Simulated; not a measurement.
Starting structure for Ti on the 1x1 (111) surface of fcc Pt, one in a 2x2 cell, started at the site 'hollow Pt-Pt-Pt over Pt at depth 4.6 Å'.

```yaml
crystal:
  lattice:
    - [5.61443, 0.00000, 0.00000]
    - [-2.80721, 4.86224, 0.00000]
    - [0.00000, 0.00000, 26.00000]
  atoms:
    - { symbol: Pt, position: [0.16667, 0.33333, 0.36788] }
    - { symbol: Pt, position: [0.16667, 0.83333, 0.36788] }
    - { symbol: Pt, position: [0.66667, 0.33333, 0.36788] }
    - { symbol: Pt, position: [0.66667, 0.83333, 0.36788] }
    - { symbol: Pt, position: [0.33333, 0.16667, 0.45641] }
    - { symbol: Pt, position: [0.33333, 0.66667, 0.45641] }
    - { symbol: Pt, position: [0.83333, 0.16667, 0.45641] }
    - { symbol: Pt, position: [0.83333, 0.66667, 0.45641] }
    - { symbol: Pt, position: [0.00000, 0.00000, 0.54359] }
    - { symbol: Pt, position: [0.00000, 0.50000, 0.54359] }
    - { symbol: Pt, position: [0.50000, 0.00000, 0.54359] }
    - { symbol: Pt, position: [0.50000, 0.50000, 0.54359] }
    - { symbol: Pt, position: [0.16667, 0.33333, 0.63212] }
    - { symbol: Pt, position: [0.16667, 0.83333, 0.63212] }
    - { symbol: Pt, position: [0.66667, 0.33333, 0.63212] }
    - { symbol: Pt, position: [0.66667, 0.83333, 0.63212] }
    - { symbol: Ti, position: [0.33333, 0.16667, 0.73135] }
```

Calculation: PBE (plane waves to 420 eV, PAW).

Model: 17-atom slab, 6.9 Å thick at the start under the adsorbate (thin: gaps and levels are the slab's own), 6x6x1 mesh, Fermi-Dirac 0.1 eV, dipole correction, 8 atoms held, the rest relaxed; start symmetry kept, larger cells not searched; spin-polarised, no spin-orbit, no U, no dispersion correction. Held atoms (counted from 1): 1, 2, 3, 4, 5, 6, 7, 8.

Question: Which atoms move most when this structure relaxes, how far, and what energy is gained?

Answer: the energy falls by 2.73 eV. The run ends with a moment of 0.0 μB a cell. At the end it is bonded to 3 Pt. In PBE it is, or lies within 0.03 eV of, the lowest of the starts that converged. Moves over a fifth of the largest (Å, atoms counted from 1):

```
atom    Δx    Δy     Δz
----  ----  ----  -----
Ti17  0.00  0.00  -0.83
```

Path of the relaxation:

| step | E − E_final (eV) | largest force component (eV/Å) |
|---|---|---|
| 1 | 2.729 | 2.961 |
| 2 | 1.940 | 3.347 |
| 3 | 1.075 | 3.630 |
| 4 | 0.308 | 2.458 |
| 5 | 0.022 | 0.378 |
| 7 | 0.000 | 0.018 |
